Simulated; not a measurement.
zinc blende BeSe, (110) cell, strained to GaP (held in plane at the lattice of GaP): strain +6.35 and +6.31 % in plane, -2.19 % along the normal after relaxing.

```yaml
crystal:
  lattice:
    - [3.89389, 0.00000, 0.00000]
    - [0.00000, 5.50491, 0.00000]
    - [0.00000, 0.00000, 3.58143]
  atoms:
    - { symbol: Be, position: [0.00000, 0.00175, 0.00000] }
    - { symbol: Se, position: [0.50000, 0.24825, 0.00000] }
    - { symbol: Be, position: [0.50000, 0.50175, 0.50000] }
    - { symbol: Se, position: [0.00000, 0.74825, 0.50000] }
```

Methods: PBE (plane waves to 420 eV, PAW); PBE with spin-orbit coupling (plane waves to 420 eV, PAW); HSE06 (plane waves to 420 eV, PAW). Geometries and values that name no level are of the first. Values not marked SOC have no spin–orbit coupling; PBE gaps are too small against experiment. Its k-point mesh 8×6×9, Fermi–Dirac width 0.01 eV. HSE06 ran on meshes of its own (5×4×6); its edges and gaps are taken over the mesh and over extra points off it, mostly where PBE has its edges.

All levels ran on one geometry.

| level | mesh | gap (eV) | valence edge over the mean potential (eV) | conduction edge (eV) |
|---|---|---|---|---|
| PBE | 8×6×9 | 2.46 | 1.38 | 3.84 |
| HSE06 | 5×4×6 | (withheld) | (withheld) | (withheld) |
| PBE+SOC | 8×6×9 | 2.40 | 1.44 | 3.84 |

Question: What belongs in the gaps?

Answer: 
- HSE06, gap (eV): 3.29
- HSE06, valence edge over the mean potential (eV): 0.82
- HSE06, conduction edge (eV): 4.11
